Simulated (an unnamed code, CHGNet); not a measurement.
For ScCl3 (R-3, No. 148), the machine-learned potential CHGNet-r²SCAN (trained on r²SCAN data) gives:

```
Quantity                           Value
------------------------------  --------
equilibrium lattice constant a   6.358 Å
c axis length                   18.233 Å
```

Question: What does r²SCAN+rVV10 (PAW; the unnamed code) give for the same quantities?

Answer: 
- lattice constant a: 6.347 Å (shrinks by 0.2 %)
- lattice parameter c: 17.581 Å (shrinks by 3.6 %)

Changes are worked out from the printed values.

Unless a cell is named, each level is at its own relaxed cell (CHGNet-r²SCAN 26.60, r²SCAN+rVV10 25.56 Å³/atom).

The unnamed code's density-functional and Hartree–Fock values are scalar-relativistic unless marked +SOC, with PAW data made under PBE.
